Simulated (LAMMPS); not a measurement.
Size series of C (diamond structure), shape sphere, heated in steps at 6e12 K/s, a rate so fast that the temperatures below may be shifted upward.

All values are model results, not measurements: classical MD, pair style gw, file SiC.gw, run in LAMMPS.

```tsv
atoms	melting temperature	energy above bulk	surface mobile from
275	about 1860 K (steps of 120 K; order is lost gradually, small energy jump)	0.569 eV/atom	2040 K (whole particle already disordered)
633	about 2100 K (steps of 120 K)	0.424 eV/atom	2040 K
1911	about 2340 K (steps of 120 K)	0.272 eV/atom	2160 K
```

Caution: the potential SiC.gw is made for SiC, not for the elements.

Caution: at ambient pressure real C sublimes or decomposes before or as it melts, so this liquid is the model's.

Caution: in nature this polymorph isn't the stable one over the whole range of temperature at this pressure, and short runs keep a crystal in its starting form.
